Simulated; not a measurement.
## A computed series for Ti2CS: response to strain

Take Ti2CS (space group P6_3/mmc, No. 194; a = 3.1655 Å, c = 11.1439 Å) as the base. Axes: x lies along a and z along c of the hexagonal cell.

Strains are applied to the cell and any free atomic positions relax; under stress the whole cell relaxes.

The values are results of PBEsol, no SOC, not measurements.

Notes on the quantities. energy relative to the base: free energy F.

```json
[
 {"change": "base", "space group": "P6_3/mmc (No. 194)", "energy relative to the base": "0 meV/atom", "shortest interatomic distance": "2.139 Å"},
 {"change": "uniaxial strain ε_xx = +0.46 %", "space group": "Cmcm (No. 63)", "energy relative to the base": "+0.3 meV/atom", "shortest interatomic distance": "2.139 Å"},
 {"change": "uniaxial strain ε_yy = +5.04 %", "space group": "Cmcm (No. 63)", "energy relative to the base": "(withheld)", "shortest interatomic distance": "(withheld)"},
 {"change": "uniaxial stress, 0.5 GPa tension along z", "space group": "P6_3/mmc (No. 194)", "energy relative to the base": "0.0 meV/atom", "shortest interatomic distance": "2.139 Å"}
]
```

**Question.** What belongs in the blanks?

**Answer.** 
- uniaxial strain ε_yy = +5.04 %, energy relative to the base: +31 meV/atom
- uniaxial strain ε_yy = +5.04 %, shortest interatomic distance: 2.155 Å

Without a gap, meshes like the base's 17×17×5 leave anisotropic stresses uncertain by several tenths of a GPa, and small strain energies with them. Stability under load was not tested beyond the relaxation. All final runs are without spin polarisation.
